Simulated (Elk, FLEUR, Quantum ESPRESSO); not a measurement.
One structure in several programs: Ho (P6_3/mmc, 2 atoms in the cell)

Self-consistent single point, at a second geometry (lattice scaled by 0.98). First geometry:

```yaml
crystal:
  lattice:
    - [3.67401, 0.00000, 0.00000]
    - [-1.83700, 3.18178, 0.00000]
    - [0.00000, 0.00000, 5.63282]
  atoms:
    - { symbol: Ho, position: [0.33333, 0.66667, 0.25000], spin: 4.0 }
    - { symbol: Ho, position: [0.66667, 0.33333, 0.75000], spin: 4.0 }
```
(The spins are starting values, not results.)

Shared settings, as Quantum ESPRESSO writes them: occupations = smearing; smearing = fd; degauss = 0.0073499 Ry; nspin = 2; K_POINTS = automatic 8 8 5 0 0 0. Potentials and cutoffs stand in the table.

```tsv
code	model	ΔF from the first geometry (meV/atom)	size of the net moment (μB/atom)	cutoff
FLEUR	PBE, all-electron FLAPW (FLEUR), scalar-relativistic valence	11.5	3.44	Kmax 3.8 1/bohr
Quantum ESPRESSO	PBE, SSSP 1.1.2 efficiency (PBE) pseudopotentials	155.8	3.37	50 Ry
Elk	PBE, all-electron FP-LAPW, Elk's shipped species files, default APW+lo basis	24.8	3.70	rgkmax 7
```

All runs are ferromagnetic, whereas holmium's real low-temperature order is a spiral. Quantum ESPRESSO's ΔF is far too large for a 2 % compression from its nearly stress-free first geometry (pressure -0.25 GPa). Its two runs most likely ended in different self-consistent states of the open f shell, though the net moment hardly changed, so this value is no compression energy. The net moments also differ between the programs, which can mean other electronic states there too.

On FLEUR's run: spin-orbit coupling is off. The magnetic order is the one reached from the typed start; others were not searched systematically. With U or open f shells several self-consistent states can exist. The f electrons are in the valence without U or exact exchange, which can misplace them near the Fermi level. Spin-orbit terms, which matter for f shells, are left out.

The spread over the programs that give each value: ΔF from the first geometry within 144.3 meV/atom (nearly all from Quantum ESPRESSO's likely change of state, not from how the programs describe compression); size of the net moment within 0.33 μB/atom.

FLEUR and Elk treat all electrons, but the usual bases taken here (sphere radii, linearisation, local orbitals, empty states) were not tested for convergence, so the values are no reference for the others.

The starting cell comes from a database of computed structures (which also holds hypothetical and non-ambient phases and stackings), without a prior relaxation at this level. Its lattice was rescaled by a random factor within 2.5 % of one. For this run, on top of that: lattice scaled by 0.98.

Left out of this page: unnamed code (with a known weakness of the program).
